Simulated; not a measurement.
For WTe2 (P6₃/mmc, No. 194, 6 atoms in the cell; start mp-1019322; a measured phase of this formula has another space group), LDA (plane waves, PAW) gives:

```
Quantity                           Value
------------------------------  --------
equilibrium lattice constant a   3.475 Å
lattice parameter c             13.825 Å
```

Q: What does PBE (plane waves, PAW) give for the same quantities?

A: 
- lattice constant a: 3.559 Å (grows by 2.4 %)
- lattice parameter c: 15.387 Å (rises by 11 %)

Changes are worked out from the printed values.

Unless a cell is named, each level is at its own relaxed cell (LDA 24.10, PBE 28.14 Å³/atom).

Levels without +SOC leave out spin–orbit coupling, which shifts energies and cells of such heavy elements.

Caveats: the relaxation could not lower the start's symmetry, so the cell can be a saddle point above a distorted one (PBE). The program's density-functional and Hartree–Fock values are scalar-relativistic unless marked +SOC, with PAW data made under PBE.

A start named mp-… is a Materials Project structure, which need not be a measured phase.
